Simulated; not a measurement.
Input and output of a self-consistent single point for the (110) slab of BP (cut from a parent of space group no. 216; 12 atoms in the cell) (unnamed code).

Method: PBE (plane waves, PAW; the unnamed code).

The change in words: vacuum of 5 angstrom (first run: 14 Å). Reference geometry:
```xyz
12
Lattice="4.5627 0.0000 0.0000 0.0000 3.2263 0.0000 0.0000 0.0000 22.0658" Properties=species:S:1:pos:R:3 pbc="T T T"
B      0.0000     2.4197     8.6131
B      2.2814     0.8066     7.0000
B      0.0000     2.4197    11.8394
B      2.2814     0.8066    10.2263
B      0.0000     2.4197    15.0658
B      2.2814     0.8066    13.4526
P      1.1407     2.4197     7.0000
P      3.4220     0.8066     8.6131
P      1.1407     2.4197    10.2263
P      3.4220     0.8066    11.8394
P      1.1407     2.4197    13.4526
P      3.4220     0.8066    15.0658
```

Reference input (self-consistent single point, DFT, PBE, plane waves, default PAW files): basis.ecutwfc = 420 eV; kpoints.mp_grid.grid = 5 7 1; hamiltonian.xc = pbe; hamiltonian.pseudopotentials = {kind: paw} (the program's default PAW files); scf.occupations.method = fermi_dirac; scf.occupations.width = 0.05 eV. This run's input differs from it in these lines:

Unnamed-code input:
```diff
@@ -4,16 +4,16 @@
     - [0.000000, 3.226316, 0.000000]
-    - [0.000000, 0.000000, 22.065797]
+    - [0.000000, 0.000000, 13.065799]
   atoms:
-    - { symbol: B, position: [0.000000, 0.750000, 0.390337] }
-    - { symbol: B, position: [0.500000, 0.250000, 0.317233] }
-    - { symbol: B, position: [0.000000, 0.750000, 0.536549] }
-    - { symbol: B, position: [0.500000, 0.250000, 0.463446] }
-    - { symbol: B, position: [0.000000, 0.750000, 0.682767] }
-    - { symbol: B, position: [0.500000, 0.250000, 0.609658] }
-    - { symbol: P, position: [0.250000, 0.750000, 0.317233] }
-    - { symbol: P, position: [0.750000, 0.250000, 0.390337] }
-    - { symbol: P, position: [0.250000, 0.750000, 0.463446] }
-    - { symbol: P, position: [0.750000, 0.250000, 0.536549] }
-    - { symbol: P, position: [0.250000, 0.750000, 0.609658] }
-    - { symbol: P, position: [0.750000, 0.250000, 0.682767] }
+    - { symbol: B, position: [0.000000, 0.750000, 0.314799] }
+    - { symbol: B, position: [0.500000, 0.250000, 0.191339] }
+    - { symbol: B, position: [0.000000, 0.750000, 0.561725] }
+    - { symbol: B, position: [0.500000, 0.250000, 0.438267] }
+    - { symbol: B, position: [0.000000, 0.750000, 0.808661] }
+    - { symbol: B, position: [0.500000, 0.250000, 0.685193] }
+    - { symbol: P, position: [0.250000, 0.750000, 0.191339] }
+    - { symbol: P, position: [0.750000, 0.250000, 0.314799] }
+    - { symbol: P, position: [0.250000, 0.750000, 0.438267] }
+    - { symbol: P, position: [0.750000, 0.250000, 0.561725] }
+    - { symbol: P, position: [0.250000, 0.750000, 0.685193] }
+    - { symbol: P, position: [0.750000, 0.250000, 0.808661] }
 basis:
```

Log, with long lists cut:

```
SCF iter   1: F=—  HF=-5469.642827 eV  |F-HF|=—  |Δ(HF+E_count)|=         —  Δρ=1.01e-2  dr2=6.59e-1  ethr=1.77e-3  ⟨swp⟩=9.1  Hψ=2685  notcnv=0  defer=18
all-band conjugate gradients solve this SCF's bands
preconditioner: auto → Resta (q_TF=auto, 2.165 Å⁻¹)
SCF iter   2: F=—  HF=-5469.548565 eV  |F-HF|=—  |Δ(HF+E_count)|=   9.43e-2  Δρ=4.43e-3  dr2=3.88e-2  ethr=1.37e-3  ⟨swp⟩=2.8  Hψ=618  notcnv=0  defer=46
   [... lines left out ...]
SCF iter   5: F=—  HF=-5469.546110 eV  |F-HF|=—  |Δ(HF+E_count)|=   1.28e-4  Δρ=1.22e-4  dr2=4.08e-5  ethr=8.73e-7  ⟨swp⟩=2.1  Hψ=653  notcnv=0  defer=52
SCF iter   6: F=—  HF=-5469.546166 eV  |F-HF|=—  |Δ(HF+E_count)|=   5.58e-5  Δρ=3.81e-5  dr2=4.80e-6  ethr=8.50e-8  ⟨swp⟩=2.0  Hψ=671  notcnv=0  defer=52
SCF iter   7: F=—  HF=-5469.546171 eV  |F-HF|=—  |Δ(HF+E_count)|=   4.62e-6  Δρ=1.29e-5  dr2=8.32e-7  ethr=1.00e-8  ⟨swp⟩=2.2  Hψ=665  notcnv=0  defer=52
SCF iter   8: F=-5469.546171 eV  HF=-5469.546171 eV  |F-HF|=2.30e-8  |Δ(HF+E_count)|=   4.21e-8  Δρ=3.91e-6  dr2=3.33e-8  ethr=2.08e-10  ⟨swp⟩=13.6  Hψ=2870  notcnv=0
SCF 1 converged in 8 iterations: F = -5469.546171 eV  dr2 = 3.33e-8
Free energy (F): -5469.546171 eV
Internal energy: -5469.537978 eV  (E = F + TS)
E sigma→0 (E₀):  -5469.542074 eV
Entropy (-TS):   -0.008193 eV (-0.683 meV/atom)
Fermi energy:    5.479259 eV
--- Forces (eV/Å), atoms counted from 1 ---
  atom   1  B     -0.10049388     0.00000000     0.47051224
  atom   2  B     -1.76580325     0.00000000     2.48226442
  atom   3  B     -0.26606430     0.00000000    -0.01253238
  atom   4  B     -0.26606430     0.00000000     0.01253238
  atom   5  B     -1.76580325     0.00000000    -2.48226442
  atom   6  B     -0.10049388     0.00000000    -0.47051224
  atom   7  P      1.16711035     0.00000000    -1.51302366
  atom   8  P      0.81027011     0.00000000    -1.31328555
  atom   9  P      0.15502750     0.00000000    -0.00706639
   [... lines left out ...]
  atom  12  P      1.16711035     0.00000000     1.51302366
--- Stress (GPa, compression-positive) ---
       -3.347359       0.000000       0.000000
        0.000000      -4.003380       0.000000
        0.000000       0.000000      -3.233026
  P = ⅓ Tr σ = -3.5279 GPa (-35.279 kbar)
  The stress holds the Pulay correction. Without it, at fixed plane waves, as pw.x and ABINIT print it: P = -3.6176 GPa
```

The run converged in 8 iterations. Against the reference run the free energy drops by 1.0 meV/atom and the largest force moves little (3.051 to 3.046 eV/Å).

The starting cell has typed, rounded lattice constants, without a prior relaxation at this level. The slab is cut from that crystal, and its faces are unrelaxed. Its lattice was rescaled by up to half a per cent. Spin polarisation is off, though cut faces can carry moments. Forces in this geometry exceed 1 eV/Å.
